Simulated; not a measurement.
Effect of Si → Re on TiSi2

Base system: TiSi2 (space group Cmcm, No. 63; a = 3.515 Å, b = 13.348 Å, c = 3.557 Å).

Perturbation: Re takes the place of Si on all its sites; the structure is relaxed again.

Calculations: unnamed code, PBEsol, PAW, cutoff 420 eV, no spin-orbit coupling. k-mesh 11×11×15 (Γ-centred); smearing 0.05 eV (Fermi–Dirac), for the changed cell.

```tsv
quantity	base	changed	shift
volume per atom	13.91 Å³	14.67 Å³	+0.768 Å³
density	4.14 g/cm³	15.85 g/cm³	+11.71 g/cm³
space group	Cmcm (No. 63)	Cmcm (No. 63)	–
shortest interatomic distance	2.394 Å	2.661 Å	+0.2664 Å
band gap	zero	zero	–
```

No phonon test of stability was made. As relaxed here, TiRe2 is a hypothetical phase, not in the database extracts checked. The final runs are not spin-polarised. TiRe2 changed shape or symmetry markedly on relaxing and may have left the parent's structure type.
